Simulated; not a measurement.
For LaBr3 (P6₃/m, No. 176), PBE+SOC (PAW) gives:

* **lattice parameter a**: 8.144 Å
* **c axis length**: 4.501 Å

Q: What does r²SCAN-D4 (plane waves, PAW) give for the same quantities?

A: 
- lattice constant a: 7.998 Å (shrinks by 1.8 %)
- lattice parameter c: 4.521 Å (increases by 0.4 %)

Changes are worked out from the printed values.

Unless a cell is named, each level is at its own relaxed cell (PBE+SOC 32.32, r²SCAN-D4 31.30 Å³/atom).

The program's density-functional and Hartree–Fock values are scalar-relativistic unless marked +SOC, with PAW data made under PBE.
